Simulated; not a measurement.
Band-edge transport in semiconductors and insulators: BP (F-43m) under several functionals (unnamed code with spin-orbit coupling). The PBE cell:

```xyz
2
Lattice="0.0000 2.2742 2.2742 2.2742 0.0000 2.2742 2.2742 2.2742 0.0000" Properties=species:S:1:pos:R:3 pbc="T T T"
B      0.0000     0.0000     0.0000
P      1.1371     1.1371     1.1371
```

```csv
Functional,cell relaxed with,volume (Å³/atom),band gap,electron conductivity mass,hole conductivity mass,"Seebeck coefficient, n-type 1e19 cm⁻³"
PBE,PBE,11.76,1.24 eV,0.33 mₑ,0.42 mₑ,-337 μV/K
PBEsol,PBEsol,11.54,1.10 eV,0.33 mₑ,0.42 mₑ,-336 μV/K
r2SCAN,r2SCAN,11.67,1.40 eV,0.32 mₑ,0.40 mₑ,-335 μV/K
HSE06,PBEsol,11.54,___,___,___,___
```

Question: Given the cheaper levels, estimate the HSE06 row.

Answer: 
- HSE06, band gap: 1.93 eV
- HSE06, electron conductivity mass: 0.32 mₑ
- HSE06, hole conductivity mass: 0.41 mₑ
- HSE06, Seebeck coefficient, n-type 1e19 cm⁻³: -331 μV/K

For the band gap, PBE gives 1.24 eV and HSE06 1.93 eV: PBE lies 36 % below.

The PBE and HSE06 rows stand on cells whose volumes differ by 1.9 %, so the difference holds the effect of the cell as well as that of the functional.

Masses are for dilute carriers at 300 K, harmonic means over directions unless an axis is named. Seebeck coefficients are for the stated density at 300 K, with one relaxation time for all states and whether or not that doping can be reached.
